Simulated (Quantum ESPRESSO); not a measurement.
σyy against uniaxial strain in fcc Pt (space group 225): C12 (Quantum ESPRESSO, PBE)

```yaml
crystal:
  lattice:
    - [0.00000, 1.98801, 1.98801]
    - [1.95819, 0.00000, 1.98801]
    - [1.95819, 1.98801, 0.00000]
  atoms:
    - { symbol: Pt, position: [0.00000, 0.00000, 0.00000] }
```

Method of the run: PBE, PSlibrary PAW (PBE) pseudopotentials (plane waves; Quantum ESPRESSO). Settings: ecutwfc = 58 Ry; ecutrho = 580 Ry; occupations = smearing; smearing = fermi-dirac; degauss = 0.0036749 Ry; potentials = {Pt: Pt.pbe-n-kjpaw_psl.1.0.0.UPF}; K_POINTS = automatic 38 38 38 0 0 0; conv_thr = 1e-10 Ry; mixing_beta = 0.7. The cell above is the first row's. The rows stretch one cube axis (x) by the strain ε and hold the other two. Stress is positive in tension. In all rows the k mesh is held.

```csv
ε (%),σyy (GPa)
-1.5,-3.48
-1.0,-2.26
-0.5,-1.10
0.0,0.02
0.5,1.10
1.0,2.14
1.5,3.13
2.0,?
```

Fit σyy of the 7 rows that show it with a parabola. Least squares gives σyy = 0.023 + 2.2021·ε - 0.0871·ε². Residuals (row less fit): -0.004, 0.006, 0.000, -0.003, -0.002, 0.002, 0.000; standard error 0.004 (degrees of freedom: 4). The slope at ε = 0, 2.2021 GPa per cent, gives C12 ≈ 100 × 2.2021 = 220 GPa, for the static lattice.

Q: Estimate the missing σyy (ε = 2.0); what did the run itself give?

A: σyy = 0.023 + 2.2021 × 2.0 - 0.0871 × 2.0² = 4.079 GPa. The calculation gives 4.08 GPa, which the fit meets to the printed digits. The row lies outside the fitted rows, so this is an extrapolation. From the scatter of the fitted rows alone, a prediction at this place has a standard error of 0.008 GPa, so the miss is 0.1 times that.

Carrying the step between the two nearest rows on in a straight line would have given 4.12, off by 0.04; series whose last step already gives the withheld value aren't shown. The reference cell has the volume at which an earlier scan in this program and functional put its minimum by a fit. The unstrained cell stands at a pressure of -0.02 GPa, and the constants belong to that pressure. Spin polarisation is off. Spin-orbit coupling is off. Without a gap such slopes are sensitive to mesh and smearing. Cutoffs and mesh are single choices, not tested for convergence of this quantity. Series with a scatter that would blur these digits, or in which a gap closes, are not shown. Strain series were run only where this level's volume lies within 10 % of a first guess from the measured size.
